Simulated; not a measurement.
Start from BaAg2GeS4 (space group I-42m, No. 121; a = 6.8460 Å, c = 8.2794 Å). Axes: x, y, z lie along a, b, c of the conventional cell.

The values are results of PBE, scalar-relativistic without spin-orbit coupling, not measurements.

Modification: tensor shear ε_xz = +1.20 % (engineering shear γ = 0.0240), atoms relaxed at fixed cell.

Question: Predict the stress tensor and what it implies for the stiffness.

Answer: Stress of the strained cell less that of the base (GPa, compression positive):
```
   0.00    0.00   -0.43
   0.00   -0.01    0.00
  -0.43    0.00    0.00
```

Then −Δσ/γ with γ = 2ε = 0.0240 gives relaxed-ion elastic constants: C55 ≈ 18 GPa.

Stability against distortions was not tested.
